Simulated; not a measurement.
# A computed series for WSe2: response to strain

The parent structure is WSe2 (space group P6_3/mmc, No. 194; a = 3.279 Å, c = 12.786 Å; layered, stacked along the Cartesian z axis).

Strains are applied to the cell and any free atomic positions relax.

Calculations: PBE-D3(BJ), no spin-orbit coupling.

Candidates:
(a) isotropic strain −1.80 %
(b) isotropic strain −1.20 %
(c) isotropic strain −3.00 %
(d) isotropic strain −2.40 %

Notes on the quantities. energy relative to the base: free energy F.

### Question
Order them by energy relative to the base, highest first.

### Answer
(c) isotropic strain −3.00 % (+38 meV/atom), (d) isotropic strain −2.40 % (+23 meV/atom), (a) isotropic strain −1.80 % (+13 meV/atom), (b) isotropic strain −1.20 % (+5.6 meV/atom)

Whether these cells are dynamically stable was not tested.
